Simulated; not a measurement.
```
CELL_PARAMETERS angstrom
      3.99855     0.00000     0.00000
     -1.99928     3.46285     0.00000
      0.00000     0.00000     6.59193
ATOMIC_POSITIONS crystal
  Ge 0.66667 0.33333 0.06280
  Ge 0.33333 0.66667 0.93720
  Ge 0.33333 0.66667 0.56280
  Ge 0.66667 0.33333 0.43720
```

Problem. The LDA or GGA of the relaxation leaves this crystal with little or no gap. Does r2SCAN open one on the same cell?

Solution. Yes, about 0.07 eV on the k mesh, so it isn't safe to treat it as a metal.

Spin-orbit coupling is left out.

Ge (P6_3/mmc) is not the form stable at room temperature and pressure; it is a metastable, high-pressure, high- or low-temperature or hypothetical form.
